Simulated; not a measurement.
The reference is ZrSe₂ in the fluorite structure (space group Fm-3m, No. 225; a hypothetical phase, not in the database extracts checked).

```cif
data_Se2Zr
_chemical_formula_sum 'Zr1 Se2'
_space_group_name_H-M_alt 'P 1'
_space_group_IT_number 1
_cell_length_a 4.60151
_cell_length_b 4.60151
_cell_length_c 4.60151
_cell_angle_alpha 60.000
_cell_angle_beta 60.000
_cell_angle_gamma 60.000
loop_
_space_group_symop_operation_xyz
  'x, y, z'
loop_
_atom_site_label
_atom_site_type_symbol
_atom_site_fract_x
_atom_site_fract_y
_atom_site_fract_z
_atom_site_occupancy
Zr1 Zr 0.00000 0.00000 0.00000 1
Se1 Se 0.25000 0.25000 0.25000 1
Se2 Se 0.75000 0.75000 0.75000 1
```

All numbers come from PBEsol (plane waves to 420 eV, PAW, no spin-orbit coupling).

Base values:

The volume per atom is 22.96 Å³ and the run is not spin-polarised, so site moments are held at zero.

It is then changed as follows: Ti takes the place of Zr on all its sites, then cell and atoms are relaxed.

Task: How does this affect the volume per atom?

Result: The volume per atom shrinks by 2.64 Å³, from 22.96 Å³ to 20.32 Å³.

Task: Estimate the largest site moment after the change, in a spin-polarised run.

Result: The largest site moment is 0.35 μB, on Ti. Whether ZrSe₂ would also take a moment was not tested.

The magnetic state is the one reached from the starting moments; the real material's order can differ, and small cells can't hold many antiferromagnetic ones. No phonon test of stability was made. As relaxed here, TiSe2 is a hypothetical phase, not in the database extracts checked. Spin-polarised in the final run: TiSe2; the other runs are not.

The program is an electronic-structure code.
